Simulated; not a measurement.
Consider a 24-atom cell of (Zr,La,Nb)OO started in the polar orthorhombic (Pca2_1) structure, site fractions Zr 0.750, La 0.125, Nb 0.125, short-range order -0.15 in the first shell of the mixed sites (0 is random, a negative value favours unlike neighbours), space group P1 at the end. Its start:

```yaml
crystal:
  lattice:
    - [-0.01232, 5.23581, 5.26914]
    - [-0.03530, -5.12651, 5.16052]
    - [5.38441, -5.16921, -0.07897]
  atoms:
    - { symbol: Nb, position: [0.28336, 0.97175, 0.03073] }
    - { symbol: Zr, position: [0.76558, 0.47129, 0.03223] }
    - { symbol: Zr, position: [0.21705, 0.52072, 0.97028] }
    - { symbol: Zr, position: [0.72832, 0.02460, 0.96677] }
    - { symbol: Zr, position: [0.73950, 0.00351, 0.46667] }
    - { symbol: Zr, position: [0.23595, 0.50208, 0.47003] }
    - { symbol: Zr, position: [0.74749, 0.48710, 0.52183] }
    - { symbol: La, position: [0.25033, 0.98429, 0.51468] }
    - { symbol: O, position: [0.43124, 0.96957, 0.34387] }
    - { symbol: O, position: [0.91569, 0.45792, 0.37998] }
    - { symbol: O, position: [0.20487, 0.62775, 0.64742] }
    - { symbol: O, position: [0.70918, 0.16138, 0.62538] }
    - { symbol: O, position: [0.53875, 0.35839, 0.13600] }
    - { symbol: O, position: [0.06008, 0.85582, 0.15780] }
    - { symbol: O, position: [0.09324, 0.25783, 0.89081] }
    - { symbol: O, position: [0.62580, 0.79141, 0.87426] }
    - { symbol: O, position: [0.84794, 0.64631, 0.71357] }
    - { symbol: O, position: [0.34673, 0.15026, 0.76187] }
    - { symbol: O, position: [0.86571, 0.10308, 0.25228] }
    - { symbol: O, position: [0.39132, 0.60463, 0.26553] }
    - { symbol: O, position: [0.10756, 0.87752, 0.79120] }
    - { symbol: O, position: [0.60715, 0.38924, 0.75894] }
    - { symbol: O, position: [0.62587, 0.84889, 0.21472] }
    - { symbol: O, position: [0.11328, 0.38665, 0.21316] }
```

Methods: PBE (plane waves to 420 eV, PAW); HSE06 (plane waves to 420 eV, PAW). Geometries and values that name no level are of the first. Scalar-relativistic, without spin–orbit coupling; the runs are not spin-polarised; PBE gaps are too small against experiment. Its k-point mesh 4×4×4, Fermi–Dirac width 0.01 eV. HSE06 ran on meshes of its own (3×3×3); its edges and gaps are taken over the mesh and over extra points off it, mostly where PBE has its edges.

Question: Predict the alloy's volume, bond lengths and gap.

Answer: 
- volume per atom: 12.53 Å³
- O–Zr bonds: 2.204 Å on average, from 1.979 to 2.868 (42)
- La–O bonds: 2.518 Å on average, from 2.295 to 3.120 (8)
- Nb–O bonds: 2.032 Å on average, from 1.874 to 2.295 (6)
- check of the structure type: not passed: over a tenth of the atoms count other neighbours than the ideal type within 1.2 times their shortest bond (scaled by covalent radii)
- PBE gap over the mesh and a search of the zone: 3.38 eV
- HSE06 gap (3×3×3 mesh): 4.85 eV
